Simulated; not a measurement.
**Defect calculation: B_C+B_C in diamond**

Method: PBE, PAW (plane waves to 420 eV). The supercell holds 64 host sites (2×2×2 repeats of a cell of 8 atoms), with a 2×2×2 shifted k-point sampling for the final energies. Sites at the start: the C site; C 1.55 Å away. Charged cells carry a point-charge image correction with potential alignment at far atoms. Dielectric constants: PBE linear response of the host. Host gap at this level: 4.13 eV. A cell of this size leaves errors of a few tenths of an eV. Levels are measured in PBE's own, too narrow, gap. Spin–orbit coupling is left out. Each state is the lowest found from its start.

Formation energies E_f are given with the Fermi level at the valence-band maximum. Chemical conditions: impurity bounded by its compound with the host (Δμ(C) = 0.14 eV, Δμ(B) = -0.16 eV, bounded by B4C (Cm); only phases computed here count, gases as isolated molecules at 0 K). Reference phases: B: alpha boron, C: graphite.

The name describes the start; the neighbours show where the atoms ended.

Charges with a result: 0, −1, −2. Others weren't obtained, and one of them could lie lower, also by skipping a charge.

```csv
charge,moment (μB),point group,largest move off a lattice site (Å),neighbours of the last B atom of the defect at the end (Å),image correction with alignment (eV),"E_f, impurity bounded by its compound with the host (eV)"
0,not spin-polarised,D3d,0.22,"C 1.54, C 1.54, C 1.54, B 1.98, C 2.37, C 2.37, C 2.37",0.00,2.51
−1†,fractional,–,0.10,"C 1.56, C 1.56, C 1.56, B 1.75",0.49,–
−2,not spin-polarised,D3d,0.04,"C 1.57, C 1.57, C 1.57, B 1.62",1.77,5.46
```

† Not settled in this cell, so no level is given: charge −1: fractional moment.

Point groups are those of the whole cell at tolerances of 0.03 and 0.1 Å ("near" where only the looser one holds); none is given for unsettled states.

Flagged in the runs: a doubtful potential alignment.

All states together cost about 7 core-minutes (a rough figure).
